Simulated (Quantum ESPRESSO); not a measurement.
# Worked example: self-consistent single point of Be (P6_3/mmc, 4 atoms in the cell) in Quantum ESPRESSO

Level of theory: PBE, GBRV 1.5 ultrasoft (PBE) pseudopotentials (plane waves; Quantum ESPRESSO).

Input as run:

```fortran
&CONTROL
 calculation = 'scf'
 prefix = 'scf'
 outdir = './tmp'
 pseudo_dir = './'
 tprnfor = .true.
 tstress = .true.
/
&SYSTEM
 ibrav = 0
 nat = 4
 ntyp = 1
 ecutwfc = 40
 ecutrho = 200
 occupations = 'smearing'
 smearing = 'gauss'
 degauss = 0.019992
/
&ELECTRONS
 conv_thr = 1.0d-9
 mixing_beta = 0.3
/
ATOMIC_SPECIES
Be     9.0122  be_pbe_v1.4.uspp.F.UPF
ATOMIC_POSITIONS {crystal}
Be    0.000000000    0.000000000    0.000000000
Be    0.000000000    0.000000000    0.500000000
Be    0.333333333    0.666666667    0.250000000
Be    0.666666667    0.333333333    0.750000000
K_POINTS {automatic}
16 16 5  0 0 0
CELL_PARAMETERS {angstrom}
   2.321543954     0.000000000     0.000000000
  -1.160771977     2.010516040     0.000000000
   0.000000000     0.000000000     7.469583000
```

Output (repeated stretches shortened):

```
     Message from routine setup:
     using ibrav=0 with symmetry is DISCOURAGED, use correct ibrav instead
     G-vector sticks info
     --------------------
     sticks:   dense  smooth     PW     G-vecs:    dense   smooth      PW
     Sum         265     211     73                11187     8067    1461

     bravais-lattice index     =            0
     lattice parameter (alat)  =       4.3871  a.u.
     unit-cell volume          =     235.2759 (a.u.)^3
     number of atoms/cell      =            4
     number of atomic types    =            1
     number of electrons       =        16.00
     number of Kohn-Sham states=           12
     kinetic-energy cutoff     =      40.0000  Ry
     charge density cutoff     =     200.0000  Ry
     scf convergence threshold =      1.0E-09
     mixing beta               =       0.3000
     number of iterations used =            8  plain     mixing
     Exchange-correlation=  SLA  PW   PBX  PBC
                           (   1   4   3   4   0   0   0)

     crystal axes: (cart. coord. in units of alat)
               a(1) = (   1.000000   0.000000   0.000000 )
               a(2) = (  -0.500000   0.866025   0.000000 )
               a(3) = (   0.000000   0.000000   3.217507 )

     reciprocal axes: (cart. coord. in units 2 pi/alat)
               b(1) = (  1.000000  0.577350 -0.000000 )
               b(2) = (  0.000000  1.154701  0.000000 )
               b(3) = (  0.000000 -0.000000  0.310800 )

     ./be_pbe_v1.4.uspp.F.UPF
     Pseudo is Ultrasoft, Zval =  4.0
     Using radial grid of  769 points,  6 beta functions with:
     Q(r) pseudized with 10 coefficients,  rinner =    1.000   1.000   1.000
                                                       1.000   1.000

     atomic species   valence    mass     pseudopotential
     Be                4.00     9.01220     Be( 1.00)

     24 Sym. Ops., with inversion, found (12 have fractional translation)

   Cartesian axes

     site n.     atom                  positions (alat units)
         1        Be     tau(   1) = (   0.0000000   0.0000000   0.0000000  )
         2        Be     tau(   2) = (   0.0000000   0.0000000   1.6087533  )
         3        Be     tau(   3) = (  -0.0000000   0.5773503   0.8043767  )
         4        Be     tau(   4) = (   0.5000000   0.2886751   2.4131300  )

     number of k points=    90  Gaussian smearing, width (Ry)=  0.0200
                       cart. coord. in units 2pi/alat
        k(    1) = (   0.0000000   0.0000000   0.0000000), wk =   0.0015625
        k(    2) = (   0.0000000   0.0000000   0.0621599), wk =   0.0031250
        k(    3) = (   0.0000000   0.0000000   0.1243199), wk =   0.0031250
   [... 87 lines left out ...]

     Dense  grid:    11187 G-vectors     FFT dimensions: (  20,  20,  64)

     Smooth grid:     8067 G-vectors     FFT dimensions: (  18,  18,  60)

     Initial potential from superposition of free atoms

     starting charge      15.9994, renormalised to      16.0000

     Self-consistent Calculation

     iteration #  1     ecut=    40.00 Ry     beta= 0.30
     Davidson diagonalization with overlap
     ethr =  1.00E-02,  avg # of iterations =  2.0

     Threshold (ethr) on eigenvalues was too large:
     Diagonalizing with lowered threshold

     Davidson diagonalization with overlap
     ethr =  1.85E-05,  avg # of iterations =  5.6

     total energy              =    -112.96886218 Ry
     estimated scf accuracy    <       0.00306571 Ry

     iteration #  2     ecut=    40.00 Ry     beta= 0.30
     Davidson diagonalization with overlap
     ethr =  1.92E-05,  avg # of iterations =  1.0

     total energy              =    -112.96879048 Ry
     estimated scf accuracy    <       0.00144034 Ry

     iteration #  3     ecut=    40.00 Ry     beta= 0.30
     Davidson diagonalization with overlap
     ethr =  9.00E-06,  avg # of iterations =  1.1

     total energy              =    -112.96882449 Ry
     estimated scf accuracy    <       0.00000732 Ry

     iteration #  4     ecut=    40.00 Ry     beta= 0.30
     Davidson diagonalization with overlap
     ethr =  4.57E-08,  avg # of iterations =  2.4

     total energy              =    -112.96882782 Ry
     estimated scf accuracy    <       0.00000036 Ry

     iteration #  5     ecut=    40.00 Ry     beta= 0.30
     Davidson diagonalization with overlap
     ethr =  2.22E-09,  avg # of iterations =  2.0

     total energy              =    -112.96882795 Ry
     estimated scf accuracy    <       0.00000010 Ry

     iteration #  6     ecut=    40.00 Ry     beta= 0.30
     Davidson diagonalization with overlap
     ethr =  6.41E-10,  avg # of iterations =  2.0

     End of self-consistent calculation

          k = 0.0000 0.0000 0.0000 (  1031 PWs)   bands (ev):

   -92.2734 -92.2687 -92.2567 -92.2530  -3.0194  -1.0074  -0.9854   3.5051
     8.2510  17.1422  17.1426  23.1178

          k = 0.0000 0.0000 0.0622 (  1025 PWs)   bands (ev):

   -92.2730 -92.2693 -92.2562 -92.2530  -2.9383  -1.7222  -0.1190   3.0108
     8.9275  14.7287  19.6518  23.1735

   [... 88 blocks of this kind left out ...]

     the Fermi energy is     7.8912 ev

!    total energy              =    -112.96882796 Ry
     estimated scf accuracy    <          7.0E-10 Ry
     smearing contrib. (-TS)   =      -0.00058404 Ry
     internal energy E=F+TS    =    -112.96824392 Ry

     The total energy is F=E-TS. E is the sum of the following terms:
     one-electron contribution =     -64.03027400 Ry
     hartree contribution      =      18.83782196 Ry
     xc contribution           =     -20.24696117 Ry
     ewald contribution        =     -47.52883071 Ry

     convergence has been achieved in   6 iterations

     Forces acting on atoms (cartesian axes, Ry/au):

     atom    1 type  1   force =    -0.00000000   -0.00000000    0.00000000
   [... zero for the other atoms too ...]

     Total force =     0.000000     Total SCF correction =     0.000000

          total   stress  (Ry/bohr**3)                   (kbar)     P=     -104.44
  -0.00061026   0.00000000  -0.00000000          -89.77        0.00       -0.00
   0.00000000  -0.00061026   0.00000000            0.00      -89.77        0.00
   0.00000000   0.00000000  -0.00090936            0.00        0.00     -133.77

   JOB DONE.
```

The run converged in 6 iterations.

The starting cell was generated: these elements placed on a structure prototype, without a prior relaxation; it need not be a known phase or ordering of this composition. Its lattice was rescaled by a random factor within 2.5 % of one. With a pressure of about -10 GPa the cell is away from its equilibrium volume at this level.
